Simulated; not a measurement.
Start from Ge in the diamond structure (space group Fd-3m, No. 227; a = 5.7622 Å).

The other end (x = 1) is Sn in the diamond structure (space group Fd-3m, No. 227): 36.85 Å³/atom, gap zero.

Computed with PBE, spin-orbit coupling left out, earlier PAW set.

Sn replaces a fraction x of Ge; each row is one arrangement (x, atoms in the cell, starting space group or random), fully relaxed.

One change was made to it. Results:

```json
[
 {"quantity": "shortest interatomic distance", "base": "2.495 Å", "after": "2.634 Å"},
 {"quantity": "mixing energy (to 0.01 eV only: unlike meshes or grids)", "base": "–", "after": "+0.08 eV/atom"},
 {"quantity": "deviation of the volume from the linear (Vegard-type) interpolation", "base": "–", "after": "-0.3 %"}
]
```

Name the change that was made.
A. x(Sn) = 0.5, 6 atoms, P3m1
B. x(Sn) = 0.5, 8 atoms, C2/m
C. x(Sn) = 0.5, 8 atoms, R3m
D. x(Sn) = 0.375, 8 atoms, Cm

A, x(Sn) = 0.5, 6 atoms, P3m1. For comparison, the shortest interatomic distance in the other runs: x(Sn) = 0.375, 8 atoms, Cm gives 2.508 Å; x(Sn) = 0.5, 8 atoms, R3m gives 2.500 Å; x(Sn) = 0.5, 8 atoms, C2/m gives 2.506 Å.

These are small ordered cells, not random alloys; other orderings at the same x differ. Stability against distortions was not tested. The final runs are not spin-polarised. The zero or small gap of Ge and SnGe can change with the level of theory.
